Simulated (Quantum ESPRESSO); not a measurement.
# Quantum ESPRESSO run on NiBi (P6_3/mmc, 4 atoms in the cell): self-consistent single point

Computed with PBEsol, PseudoDojo standard norm-conserving (PBESOL) pseudopotentials (plane waves; Quantum ESPRESSO).

The input file:

```fortran
&CONTROL
 calculation = 'scf',
 prefix = 'run',
 outdir = './out',
 pseudo_dir = './',
 tprnfor = .true.,
 tstress = .true.,
/
&SYSTEM
 ibrav = 0,
 nat = 4,
 ntyp = 2,
 ecutwfc = 100,
 occupations = 'smearing',
 smearing = 'mp',
 degauss = 0.0073499,
/
&ELECTRONS
 conv_thr = 1.0e-11,
/
ATOMIC_SPECIES
Ni    58.6934  Ni.upf
Bi   208.9804  Bi.upf
CELL_PARAMETERS {angstrom}
   4.1982402938     0.0000000000     0.0000000000
  -2.0991201469     3.6357827456     0.0000000000
   0.0000000000     0.0000000000     5.3460640000
ATOMIC_POSITIONS {crystal}
Ni    0.0000000000    0.0000000000    0.5000000000
Ni    0.0000000000    0.0000000000    0.0000000000
Bi    0.3333333333    0.6666666667    0.2500000000
Bi    0.6666666667    0.3333333333    0.7500000000
K_POINTS {automatic}
6 6 4  0 0 0
```

Output, abridged:

```
     Message from routine setup:
     using ibrav=0 with symmetry is DISCOURAGED, use correct ibrav instead
     G-vector sticks info
     --------------------
     sticks:   dense  smooth     PW     G-vecs:    dense   smooth      PW
     Sum        1735    1735    499                74375    74375   11165

     bravais-lattice index     =            0
     lattice parameter (alat)  =       7.9335  a.u.
     unit-cell volume          =     550.6758 (a.u.)^3
     number of atoms/cell      =            4
     number of atomic types    =            2
     number of electrons       =        66.00
     number of Kohn-Sham states=           40
     kinetic-energy cutoff     =     100.0000  Ry
     charge density cutoff     =     400.0000  Ry
     scf convergence threshold =      1.0E-11
     mixing beta               =       0.7000
     number of iterations used =            8  plain     mixing
     Exchange-correlation= PBESOL
                           (   1   4  10   8   0   0   0)

     crystal axes: (cart. coord. in units of alat)
               a(1) = (   1.000000   0.000000   0.000000 )
               a(2) = (  -0.500000   0.866025   0.000000 )
               a(3) = (   0.000000   0.000000   1.273406 )

     reciprocal axes: (cart. coord. in units 2 pi/alat)
               b(1) = (  1.000000  0.577350 -0.000000 )
               b(2) = (  0.000000  1.154701  0.000000 )
               b(3) = (  0.000000 -0.000000  0.785296 )

     ./Ni.upf
     Pseudo is Norm-conserving + core correction, Zval = 18.0
     Using radial grid of 1356 points,  6 beta functions with:

     ./Bi.upf
     Pseudo is Norm-conserving + core correction, Zval = 15.0
     Using radial grid of 1474 points,  8 beta functions with:

     atomic species   valence    mass     pseudopotential
     Ni               18.00    58.69340     Ni( 1.00)
     Bi               15.00   208.98040     Bi( 1.00)

     24 Sym. Ops., with inversion, found (12 have fractional translation)

   Cartesian axes

     site n.     atom                  positions (alat units)
         1        Ni     tau(   1) = (   0.0000000   0.0000000   0.6367030  )
         2        Ni     tau(   2) = (   0.0000000   0.0000000   0.0000000  )
         3        Bi     tau(   3) = (  -0.0000000   0.5773503   0.3183515  )
         4        Bi     tau(   4) = (   0.5000000   0.2886751   0.9550544  )

     number of k points=    21  Methfessel-Paxton smearing, width (Ry)=  0.0073
                       cart. coord. in units 2pi/alat
        k(    1) = (   0.0000000   0.0000000   0.0000000), wk =   0.0138889
        k(    2) = (   0.0000000   0.0000000   0.1963239), wk =   0.0277778
        k(    3) = (   0.0000000   0.0000000  -0.3926478), wk =   0.0138889
   [... 18 lines left out ...]

     Dense  grid:    74375 G-vectors     FFT dimensions: (  54,  54,  72)

     Initial potential from superposition of free atoms

     starting charge      65.9981, renormalised to      66.0000

     Self-consistent Calculation

     iteration #  1     ecut=   100.00 Ry     beta= 0.70
     Davidson diagonalization with overlap
     ethr =  1.00E-02,  avg # of iterations =  3.2

     total energy              =    -996.08310832 Ry
     estimated scf accuracy    <       1.80852203 Ry

     iteration #  2     ecut=   100.00 Ry     beta= 0.70
     Davidson diagonalization with overlap
     ethr =  2.74E-03,  avg # of iterations =  4.3

     total energy              =    -992.71653908 Ry
     estimated scf accuracy    <      43.84806137 Ry

     iteration #  3     ecut=   100.00 Ry     beta= 0.70
     Davidson diagonalization with overlap
     ethr =  2.74E-03,  avg # of iterations =  4.3

     total energy              =    -997.32252896 Ry
     estimated scf accuracy    <       0.15287302 Ry

   [... 7 blocks of this kind left out ...]

     iteration # 11     ecut=   100.00 Ry     beta= 0.70
     Davidson diagonalization with overlap
     ethr =  2.22E-12,  avg # of iterations =  3.1

     total energy              =    -997.33116336 Ry
     estimated scf accuracy    <          7.8E-11 Ry

     iteration # 12     ecut=   100.00 Ry     beta= 0.70
     Davidson diagonalization with overlap
     ethr =  1.18E-13,  avg # of iterations =  2.9

     End of self-consistent calculation

          k = 0.0000 0.0000 0.0000 (  9321 PWs)   bands (ev):

   -88.7518 -88.7475 -49.3309 -49.2796 -49.2796 -49.2776 -49.2748 -49.2748
    -8.9218  -8.9218  -8.8885  -8.8574  -8.8574  -8.8541  -8.8541  -8.8498
    -8.8169  -8.8169   0.7244   3.9869   8.5600  10.6465  10.6465  11.2623
    11.8980  11.8980  12.3137  12.3137  12.8565  12.8565  13.8929  14.5516
    14.5516  16.0628  16.0628  16.4635  16.7783  17.7236  20.2893  20.2895

          k = 0.0000 0.0000 0.1963 (  9338 PWs)   bands (ev):

   -88.7512 -88.7482 -49.3231 -49.2854 -49.2789 -49.2789 -49.2755 -49.2755
    -8.9189  -8.9189  -8.8820  -8.8734  -8.8734  -8.8546  -8.8446  -8.8446
    -8.8136  -8.8136   1.0272   3.1638   9.7493  10.8383  10.8383  11.4675
    11.9998  11.9998  12.0084  12.0084  12.6216  12.6216  13.4890  15.0251
    15.0251  15.2174  16.0164  16.0164  17.1175  18.1096  19.7874  19.7874

   [... 19 blocks of this kind left out ...]

     the Fermi energy is    13.7068 ev

!    total energy              =    -997.33116336 Ry
     estimated scf accuracy    <          4.3E-12 Ry
     smearing contrib. (-TS)   =       0.00017514 Ry
     internal energy E=F+TS    =    -997.33133850 Ry

     The total energy is F=E-TS. E is the sum of the following terms:
     one-electron contribution =    -550.47006817 Ry
     hartree contribution      =     314.72326818 Ry
     xc contribution           =    -169.95248131 Ry
     ewald contribution        =    -591.63205719 Ry

     convergence has been achieved in  12 iterations

     Forces acting on atoms (cartesian axes, Ry/au):

     atom    1 type  1   force =     0.00000000   -0.00000000    0.00000000
   [... zero for the other atoms too ...]

     Total force =     0.000000     Total SCF correction =     0.000000

          total   stress  (Ry/bohr**3)                   (kbar)     P=      -67.36
  -0.00043800  -0.00000000   0.00000000          -64.43       -0.00        0.00
  -0.00000000  -0.00043800   0.00000000           -0.00      -64.43        0.00
   0.00000000   0.00000000  -0.00049772            0.00        0.00      -73.22

   JOB DONE.
```

The run converged in 12 iterations.

The starting cell comes from a database of computed structures (which also holds hypothetical and non-ambient phases and stackings), without a prior relaxation at this level. Its lattice was rescaled by a random factor within 2.5 % of one. Spin polarisation is off. With a pressure of about -7 GPa the cell is away from its equilibrium volume at this level.

Cost on one core of a shared machine: roughly 3 min.
